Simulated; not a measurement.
## CsSnI₃ under load (space group R-3m): band-edge transport data

Given:

```
CsSnI3
1.0
    6.10647    -0.22700    -0.22700
   -0.22700     6.10647    -0.22700
   -0.22700    -0.22700     6.10647
Cs Sn I
1 1 3
Direct
  0.50000   0.50000   0.50000
  0.00000   0.00000   0.00000
  0.50000   0.00000   0.00000
  0.00000   0.50000   0.00000
  0.00000   0.00000   0.50000
```

Level of theory: PBEsol with spin-orbit coupling, rigid bands (plane waves, PAW). Condition of this run: uniaxial stress along [111] of 1 GPa (compression positive) (the target of the relaxation). Cell: the cubic perovskite (the high-temperature phase, five atoms, no octahedral tilts), cell and atoms relaxed with PBEsol, then loaded as said. The perovskite found at room temperature has tilted octahedra, which this cell can't show.

```yaml
band_gap: 0.23 eV
electron conductivity mass (300 K, dilute): 0.188 mₑ
effective density of states N_c (300 K): 1.1e19 cm⁻³
density_of_states_mass_electrons: 0.56 mₑ
Seebeck coefficient, n-type 1e19 cm⁻³, 300 K: -187 μV/K
```

Rigid bands; masses and Seebeck coefficients take one relaxation time τ for all states and one kind of carrier; polarons and phonon drag are left out.
